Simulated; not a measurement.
# The (10-12) surface of WC-type WN in its 1x1 cell (cut with top plane N, bottom plane W), outermost plane spacing 0.84 Å in the ideal cut (one of several cuts of this face)

These are PBE (plane waves to 420 eV, PAW) values and carry that method's errors.

Slab: 18 atoms, N9W9, 10.9 Å thick at the start; k 13x7x1, smearing 0.1 eV, dipole-corrected; all atoms relaxed; symmetry of the start imposed; no spin, no spin-orbit, no U.

| Item | Value |
|---|---|
| surface energy (mean of two unlike faces) | 1.16 J/m² |
| surface energy before relaxation (mean of two unlike faces) | 2.07 J/m² |
| work function of the top face | 4.90 eV |
| energy released by relaxation | 1.87 eV |
| cost | very roughly 7 core-minutes |
